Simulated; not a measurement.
Functionals compared on the (11-21) surface of hexagonal (lonsdaleite) Si in its 1x1 cell, outermost plane spacing 0.23 Å in the ideal cut, in the program (plane waves, PAW). The structure was relaxed with PBE; the other rows are single points on it, each with its references at the same level. Cutoff 420 eV (500 eV for r2SCAN).

Set-up: 26 atoms, 11.3 Å thick at the start; mesh 5x4x1; 0.025 eV smearing; dipole correction on; all atoms relaxed; held to the start's symmetry, so lower structures may exist; no spin (no spin-polarised run to compare, though such a face may carry moments), no spin-orbit, no U. The slab shows no gap on its mesh. These notes are the PBE run's.

```json
[
 {"functional": "PBE", "surface energy (J/m²)": "1.63", "work function of the top face (eV)": "4.47", "rough cost of the single point": "–"},
 {"functional": "LDA", "surface energy (J/m²)": "1.78", "work function of the top face (eV)": "4.65", "rough cost of the single point": "about 110 core-seconds (a rough figure)"},
 {"functional": "PBEsol", "surface energy (J/m²)": "1.71", "work function of the top face (eV)": "4.52", "rough cost of the single point": "about 100 core-seconds (a rough figure)"},
 {"functional": "RPBE", "surface energy (J/m²)": "1.54", "work function of the top face (eV)": "4.40", "rough cost of the single point": "roughly 120 core-seconds"},
 {"functional": "r2SCAN", "surface energy (J/m²)": "1.86", "work function of the top face (eV)": "4.55", "rough cost of the single point": "about 4 core-minutes (a rough figure)"}
]
```

The program is a code for electronic structure.
